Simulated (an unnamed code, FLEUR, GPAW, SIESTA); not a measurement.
Code comparison for ZrMnF6 (Fm-3m, 8 atoms in the cell)

Self-consistent single point.

```
CELL_PARAMETERS angstrom
      0.00000     4.13559     4.13559
      4.13559     0.00000     4.13559
      4.13559     4.13559     0.00000
ATOMIC_POSITIONS crystal
  Zr 0.50000 0.50000 0.50000
  Mn 0.00000 0.00000 0.00000
  F  0.74500 0.25500 0.25500
  F  0.25500 0.74500 0.74500
  F  0.25500 0.74500 0.25500
  F  0.74500 0.25500 0.74500
  F  0.25500 0.25500 0.74500
  F  0.74500 0.74500 0.25500
```
Moments meant for the start (each program seeds them in its own way; μB, in the order of the atoms Zr Mn F F F F F F): 0.0 4.0 0.0 0.0 0.0 0.0 0.0 0.0.

Shared settings, as the unnamed code writes them: kpoints.mp_grid.grid = 3 3 3; scf.occupations.method = fermi_dirac; scf.occupations.width = 0.02 eV. Potentials and cutoffs stand in the table.

| code | model | largest force (eV/Å) | gap on the mesh (eV) | size of the net moment (μB/atom) | cutoff |
|---|---|---|---|---|---|
| SIESTA | GGA PBEsol, numerical atomic orbitals DZP, PseudoDojo PBEsol standard norm-conserving potentials (rewritten from UPF to PSML) | 0.071 | 2.619 | 0.62 | grid 400 Ry |
| unnamed code | PBEsol, PAW files made with PBE | 0.236 | 2.542 | 0.62 | 420 eV |
| FLEUR | PBEsol, all-electron FLAPW (FLEUR), scalar-relativistic valence | 0.456 | 2.585 | 0.62 | Kmax 4.6 1/bohr |
| GPAW | PBEsol, GPAW PAW datasets PBEsol (made by gpaw-setup) | 0.439 | 2.455 | 0.62 | 950 eV |

Gaps are read on the mesh. Another mesh or the band path gives a smaller gap, so these values are not converged in the mesh.

On the unnamed code's run: with one magnetic atom in the cell only a parallel order is possible.

The spread over the programs that give each value: largest force within 0.385 eV/Å; gap on the mesh within 0.164 eV; size of the net moment within 0.00 μB/atom.

SIESTA uses small atom-centred bases, whose incompleteness enters pressures, forces and empty levels differently from a plane-wave cutoff. FLEUR treats all electrons, but the usual bases taken here (sphere radii, linearisation, local orbitals, empty states) were not tested for convergence, so the values are no reference for the others. In the gap, SIESTA (by 0.121) lies more than 0.12 eV from the median of the plane-wave programs.

On the base mesh (4 4 4) the same programs gave: the unnamed code pressure -2.08 GPa (with the Pulay correction; -2.41 GPa without it), gap on the mesh 2.431 eV; GPAW gap on the mesh 2.341 eV; FLEUR gap on the mesh 2.478 eV; SIESTA pressure -4.84 GPa, gap on the mesh 2.498 eV.

The values differ from the base mesh's, so the mesh still matters here: the table compares the programs at equal settings.

The starting cell comes from a database of computed structures (which also holds hypothetical and non-ambient phases and stackings), without a prior relaxation at this level. Its lattice was rescaled by a random factor within 2.5 % of one.

Left out of this page: CP2K (on another mesh).

Keys are those of the unnamed code.
